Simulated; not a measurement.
Functionals compared on the (321) surface of diamond in its 1x1 cell, relaxed from an ideal cut (the real face may reconstruct), outermost plane spacing 0.48 Å in the ideal cut (in the relaxation 2 C–C bonds broke), in the program (plane waves, PAW). The structure was relaxed with PBE; the other rows are single points on it, each with its references at the same level. Cutoff 420 eV (500 eV for r2SCAN). Ionisation potential less electron affinity is the bulk band gap; PBE's edges come from a band calculation, the others move with the bulk's levels on the slab's mesh. HSE06 used the coarser mesh 4x3x1.

Model: 50-atom slab, 11.5 Å thick at the start, 6x5x1 mesh, Fermi-Dirac 0.025 eV, dipole correction, all atoms relaxed; held to the start's symmetry, so lower structures may exist; no spin, no spin-orbit, no U. These notes are the PBE run's.

A dash marks a value that is undefined for that row or was read on another mesh.

```csv
functional,surface energy (J/m²),ionisation potential (eV),electron affinity (eV),gap of the slab on its k-mesh (eV),highest filled level below the top vacuum level (eV),rough cost of the single point
PBE,5.49,5.63,1.50,1.84,5.64,–
LDA,6.23,5.91,1.82,1.81,5.92,about 3 core-minutes (a rough figure)
PBEsol,5.90,5.65,1.65,1.81,5.68,very roughly 4 core-minutes
RPBE,5.15,5.51,1.38,1.85,5.52,around 4 core-minutes (rough)
r2SCAN,?,?,?,?,?,very roughly 7 core-minutes
HSE06,6.22,6.19,0.90,–,–,very roughly 30 core-minutes
```

Problem. Some entries are withheld; supply them.

Solution. 
- r2SCAN, surface energy (J/m²): 5.95
- r2SCAN, ionisation potential (eV): 5.75
- r2SCAN, electron affinity (eV): 1.41
- r2SCAN, gap of the slab on its k-mesh (eV): 1.98
- r2SCAN, highest filled level below the top vacuum level (eV): 5.77

The program is a first-principles code.
